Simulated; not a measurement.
# A computed series for Li2Se: response to strain

Consider Li₂Se in the anti-fluorite structure (space group Fm-3m, No. 225; a = 6.006 Å). Axes: x, y, z lie along the cube axes.

Strains are applied to the cell and any free atomic positions relax; under biaxial strain the out-of-plane vector relaxes too.

Calculations: PBE, without spin-orbit coupling.

Notes on the quantities. in-plane stress: mean in-plane stress (compression positive).

```csv
case,in-plane stress,volume per atom,electron mass,smallest direct gap
base,–,18.06 Å³,"0.63 mₑ along k, 0.32 mₑ across (at X)",3.38 eV
"biaxial strain −2.50 %, plane normal [111], relaxed out of plane",+2.2 GPa,17.36 Å³,"0.62 mₑ along k, 0.31 mₑ across (at X)",3.46 eV
"biaxial strain −1.25 %, plane normal [111], relaxed out of plane",+1.0 GPa,17.71 Å³,"0.62 mₑ along k, 0.31 mₑ across (at X)",3.43 eV
"biaxial strain −0.83 %, plane normal [111], relaxed out of plane",+0.7 GPa,17.82 Å³,"0.62 mₑ along k, 0.31 mₑ across (at X)",3.41 eV
"biaxial strain −0.42 %, plane normal [111], relaxed out of plane",+0.3 GPa,17.94 Å³,"0.63 mₑ along k, 0.31 mₑ across (at X)",3.40 eV
"biaxial strain +0.42 %, plane normal [111], relaxed out of plane",-0.3 GPa,18.17 Å³,"0.63 mₑ along k, 0.32 mₑ across (at X)",3.33 eV
"biaxial strain +0.83 %, plane normal [111], relaxed out of plane",-0.6 GPa,18.29 Å³,"0.63 mₑ along k, 0.32 mₑ across (at X)",3.29 eV
"biaxial strain +1.25 %, plane normal [111], relaxed out of plane",-0.9 GPa,18.41 Å³,"0.63 mₑ along k, 0.32 mₑ across (at X)",3.25 eV
"biaxial strain +2.08 %, plane normal [111], relaxed out of plane",(withheld),(withheld),"0.64 mₑ along k, 0.32 mₑ across (at X)",(withheld)
"biaxial strain +2.50 %, plane normal [111], relaxed out of plane",-1.8 GPa,18.77 Å³,"0.64 mₑ along k, 0.32 mₑ across (at X)",3.12 eV
```

Some entries are withheld; estimate them.


- biaxial strain +2.08 %, plane normal [111], relaxed out of plane, in-plane stress: -1.5 GPa
- biaxial strain +2.08 %, plane normal [111], relaxed out of plane, volume per atom: 18.65 Å³
- biaxial strain +2.08 %, plane normal [111], relaxed out of plane, smallest direct gap: 3.16 eV

Effective masses come from finite differences of ±0.01 Å⁻¹. Along k means along the line from Γ to the band edge. Semilocal Kohn–Sham gaps tend to fall short of experiment. Stability against distortions was not tested.
